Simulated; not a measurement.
A computed series for HfC: response to strain

Base system: HfC in the rock salt structure (space group Fm-3m, No. 225; a = 4.6071 Å; relaxed with 0.1 eV smearing). Axes: x, y, z lie along the cube axes.

Strains are applied to the cell and any free atomic positions relax; under biaxial strain the out-of-plane vector relaxes too.

All numbers come from DFT with PBEsol, PAW potentials and a 420 eV plane-wave cutoff, without spin-orbit coupling.

Candidates:
(a) biaxial strain −0.50 %, plane normal [001], relaxed out of plane
(b) biaxial strain +2.50 %, plane normal [001], relaxed out of plane
(c) biaxial strain −1.50 %, plane normal [001], relaxed out of plane
(d) biaxial strain −1.00 %, plane normal [001], relaxed out of plane
(e) biaxial strain +1.50 %, plane normal [001], relaxed out of plane

Notes on the quantities. in-plane stress: mean in-plane stress (compression positive).

Order them by in-plane stress, highest first.

(c) biaxial strain −1.50 %, plane normal [001], relaxed out of plane (+9.9 GPa), (d) biaxial strain −1.00 %, plane normal [001], relaxed out of plane (+6.4 GPa), (a) biaxial strain −0.50 %, plane normal [001], relaxed out of plane (+3.1 GPa), (e) biaxial strain +1.50 %, plane normal [001], relaxed out of plane (-8.3 GPa), (b) biaxial strain +2.50 %, plane normal [001], relaxed out of plane (-13.1 GPa)

Stability against distortions was not tested. All final runs are without spin polarisation.
